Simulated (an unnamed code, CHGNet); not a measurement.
Equilibrium lattice constant a of MgCl₂ (R-3m, No. 166) at several levels of theory

No measured value is used here.

```json
[
 {"level (code)": "CHGNet 0.3.0 (CHGNet)", "value (Å)": "3.708"},
 {"level (code)": "LDA (unnamed code)", "value (Å)": "3.568"},
 {"level (code)": "PBE (unnamed code)", "value (Å)": "3.675"},
 {"level (code)": "PBEsol (unnamed code)", "value (Å)": "3.621"},
 {"level (code)": "PBE-D3(BJ) (unnamed code)", "value (Å)": "3.624"},
 {"level (code)": "PBE-D4 (unnamed code)", "value (Å)": "3.634"},
 {"level (code)": "r²SCAN-D4 (unnamed code)", "value (Å)": "3.630"},
 {"level (code)": "r²SCAN+rVV10 (unnamed code)", "value (Å)": "3.624"},
 {"level (code)": "HSE06 (unnamed code)", "value (Å)": "3.648"}
]
```

CHGNet 0.3.0, LDA, PBE, PBEsol, PBE-D3(BJ), PBE-D4, r²SCAN-D4, r²SCAN+rVV10, HSE06: the relaxation could not lower the start's symmetry, so the cell can be a saddle point above a distorted one. K meshes differ between the levels. The unnamed code's density-functional and Hartree–Fock values are scalar-relativistic unless marked +SOC, with PAW data made under PBE.

Machine-learned potentials (CHGNet 0.3.0) are trained on DFT data, which may include these solids.

The unnamed code is a program for electronic structure.
